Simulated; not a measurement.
Base system: Mg₂Si (space group Fm-3m, No. 225; a = 6.3379 Å). Axes: x, y, z lie along the cube axes.

Level of theory: r2SCAN (PAW, scalar-relativistic without spin-orbit coupling).

Now apply this change: uniaxial strain ε_zz = +1.50 %, all other strain components held at zero; the atoms relax in the strained cell.

Predict the stress tensor and what it implies for the stiffness.

Stress of the strained cell less that of the base (GPa, compression positive):
```
  -0.33    0.00    0.00
   0.00   -0.33    0.00
   0.00    0.00   -1.86
```

Then −Δσ_ii/ε with ε = 0.0150 gives secant stiffness values (nonlinear terms included at this strain): C33 ≈ 124 GPa, C13 ≈ 22 GPa and C23 ≈ 22 GPa.

Stability against distortions was not tested.
